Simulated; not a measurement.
This concerns the energy of configuration A over configuration B. The value is E(A) − E(B).

Cell A: a supercell of 32 sites of Al (fcc, Fm-3m) with O off the lattice sites (4 Al at 1.89 Å); spin state with PBE: run without spin, k-point mesh 5×5×5.
```xyz
33
Lattice="8.0811 0.0000 0.0000 0.0000 8.0811 0.0000 0.0000 0.0000 8.0811" Properties=species:S:1:pos:R:3 pbc="T T T"
Al    -0.0835    -0.0835    -0.0835
Al    -0.0835     2.1038     2.1038
Al     2.1038    -0.0835     2.1038
Al     2.1038     2.1038    -0.0835
Al    -0.0057    -0.0057     4.0615
Al    -0.0057     2.0260     6.0399
Al     2.0260    -0.0057     6.0399
Al     2.0260     2.0260     4.0615
Al    -0.0057     4.0615    -0.0057
Al    -0.0057     6.0399     2.0260
Al     2.0260     4.0615     2.0260
Al     2.0260     6.0399    -0.0057
Al     0.0016     4.0647     4.0647
Al     0.0016     6.0367     6.0367
Al     2.0187     4.0647     6.0367
Al     2.0187     6.0367     4.0647
Al     4.0615    -0.0057    -0.0057
Al     4.0615     2.0260     2.0260
Al     6.0399    -0.0057     2.0260
Al     6.0399     2.0260    -0.0057
Al     4.0647     0.0016     4.0647
Al     4.0647     2.0187     6.0367
Al     6.0367     0.0016     6.0367
Al     6.0367     2.0187     4.0647
Al     4.0647     4.0647     0.0016
Al     4.0647     6.0367     2.0187
Al     6.0367     4.0647     2.0187
Al     6.0367     6.0367     0.0016
Al     4.0492     4.0492     4.0492
Al     4.0492     6.0522     6.0522
Al     6.0522     4.0492     6.0522
Al     6.0522     6.0522     4.0492
O      1.0101     1.0101     1.0101
```

Cell B: a supercell of 32 sites of Al (fcc, Fm-3m) with O off the lattice sites (6 Al at 2.12 Å); spin state with PBE: run without spin, k-point mesh 5×5×5.
```xyz
33
Lattice="8.0811 0.0000 0.0000 0.0000 8.0811 0.0000 0.0000 0.0000 8.0811" Properties=species:S:1:pos:R:3 pbc="T T T"
Al     0.0000     0.0000    -0.0973
Al     0.0000     2.1176     2.0203
Al     2.1176     0.0000     2.0203
Al     2.0210     2.0210    -0.0008
Al     0.0000     0.0000     4.1379
Al     0.0000     2.0549     6.0609
Al     2.0549     0.0000     6.0609
Al     2.0210     2.0210     4.0413
Al     0.0000     4.0406    -0.0346
Al     0.0000     5.9635     2.0203
Al     2.0549     4.0406     2.0203
Al     2.0210     6.0601    -0.0008
Al     0.0000     4.0406     4.0752
Al     0.0000     6.0263     6.0609
Al     2.0334     4.0406     6.0609
Al     2.0210     6.0601     4.0413
Al     4.0406     0.0000    -0.0346
Al     4.0406     2.0549     2.0203
Al     5.9635     0.0000     2.0203
Al     6.0601     2.0210    -0.0008
Al     4.0406     0.0000     4.0752
Al     4.0406     2.0334     6.0609
Al     6.0263     0.0000     6.0609
Al     6.0601     2.0210     4.0413
Al     4.0406     4.0406    -0.0131
Al     4.0406     6.0263     2.0203
Al     6.0263     4.0406     2.0203
Al     6.0601     6.0601    -0.0008
Al     4.0406     4.0406     4.0536
Al     4.0406     6.0478     6.0609
Al     6.0478     4.0406     6.0609
Al     6.0601     6.0601     4.0413
O      0.0000     0.0000     2.0203
```

Plane-wave PAW calculations with the program, its PAW set soft_1, cutoff 420 eV, 500 eV for r2SCAN. The structures are at rest with PBE, within the held lattices; other levels are single points on them. Neutral cells; Fermi-Dirac smearing of at most 0.10 eV in the solids, energies taken to zero width. The lattices are those relaxed with PBE, so at other levels the solids can be strained, which adds to the spread. Larger cells are relaxed from a start prepared with the learned potential CHGNet, on a coarser mesh till forces fall under 0.03 eV/Å, which some starts already meet. A dispersion term (D3(BJ), or D4 for r2SCAN) was computed beside these levels and is taken off wherever the name lacks it. Space groups of crystals are read within 0.01 Å. No zero-point or thermal terms. The structures are the rest points that the relaxations reached, not proven lowest. No correction for cell size. Cell A has symmetry P-43m within 0.02 Å and got no random move, so less symmetric positions, which may lie lower, weren't tried. Cell B has symmetry Pm-3m within 0.02 Å and got no random move, so less symmetric positions, which may lie lower, weren't tried.

Task: What value does r2SCAN give?

Result: -1.70 eV for A less B, so A lies lower.

Task: What do the other levels give, and how wide is the spread?

Result: 
| Method | value (eV) | less r2SCAN |
|---|---|---|
| PBE | -1.42 | 0.28 |

The levels shown span 0.28 eV, from r2SCAN (-1.70) to PBE (-1.42).
